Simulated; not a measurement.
This concerns the formation energy of V_N in Cu3N (Pm-3m). Reaction: 8 Cu3N (Pm-3m) → cell A + 1/2 N2 (gas).

Cell A: a supercell of 32 sites of Cu3N (Pm-3m) with one empty N site amid 6 Cu; spin state with PBE: run without spin, k-point mesh 5×5×5.
```
CELL_PARAMETERS angstrom
      7.65280     0.00000     0.00000
      0.00000     7.65280     0.00000
      0.00000     0.00000     7.65280
ATOMIC_POSITIONS crystal
  Cu 0.00000 0.00000 0.25005
  Cu 0.25005 0.00000 0.00000
  Cu 0.00000 0.25005 0.00000
  N  0.00000 0.00000 0.00000
  Cu 0.00000 0.00000 0.74995
  Cu 0.25135 0.00000 0.50000
  Cu 0.00000 0.25135 0.50000
  N  0.00000 0.00000 0.50000
  Cu 0.00000 0.50000 0.25135
  Cu 0.25135 0.50000 0.00000
  Cu 0.00000 0.74995 0.00000
  N  0.00000 0.50000 0.00000
  Cu 0.00000 0.50000 0.74865
  Cu 0.26430 0.50000 0.50000
  Cu 0.00000 0.74865 0.50000
  N  0.00000 0.50000 0.50000
  Cu 0.50000 0.00000 0.25135
  Cu 0.74995 0.00000 0.00000
  Cu 0.50000 0.25135 0.00000
  N  0.50000 0.00000 0.00000
  Cu 0.50000 0.00000 0.74865
  Cu 0.74865 0.00000 0.50000
  Cu 0.50000 0.26430 0.50000
  N  0.50000 0.00000 0.50000
  Cu 0.50000 0.50000 0.26430
  Cu 0.74865 0.50000 0.00000
  Cu 0.50000 0.74865 0.00000
  N  0.50000 0.50000 0.00000
  Cu 0.50000 0.50000 0.73570
  Cu 0.73570 0.50000 0.50000
  Cu 0.50000 0.73570 0.50000
```

Reference: Cu3N (Pm-3m), 32 atoms in the cell, a perfect crystal on lattice vectors that match the other cells'; spin state with PBE: run without spin, k-point mesh 5×5×5 on the run's own vectors.

Reference: an isolated N2 molecule (singlet) in a box of 11 × 11 × 13 Å.

All numbers come from an electronic-structure code, plane waves with PAW, the program's default PAW set, cutoff 420 eV. The structures are at rest with PBE, within the held lattices. Neutral cells; Fermi-Dirac smearing of at most 0.10 eV in the solids, energies taken to zero width. Larger cells are relaxed from a start prepared with the learned potential CHGNet, on a coarser mesh till forces fall under 0.03 eV/Å, which some starts already meet. A dispersion term (D3(BJ), or D4 for r2SCAN) was computed beside these levels and is taken off wherever the name lacks it. Static lattices, no vibrational contributions. The structures are the rest points that the relaxations reached, not proven lowest. The d electrons get no Hubbard U. Values are for these cell sizes. Mesh and cell size may move defect energies by 0.1 eV or more. The value holds for the reservoirs listed; other chemical potentials shift it. Cell A has symmetry Pm-3m and got no random move, so less symmetric positions, which may lie lower, weren't tried.

Question: What value does PBE give?

Answer: 1.03 eV, for 8 Cu3N (Pm-3m) → cell A + 1/2 N2 (gas).
